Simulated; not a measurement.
System: BeF2 (P3₁21, No. 152). Method: PBE (plane waves, PAW).

Numerical settings: plane-wave cutoff 500 eV, scalar-relativistic PAW data made under PBE.

Computed at the level's own relaxed cell.

What does this level give for the equilibrium volume per atom, lattice constant a and c axis length?


- equilibrium volume per atom: 12.00 Å³/atom
- lattice constant a: 4.848 Å
- c axis length: 5.306 Å

Note: the volume lies 7 % above that of the published cell.

Static lattice: no zero-point or thermal effects.

The program is an electronic-structure code.
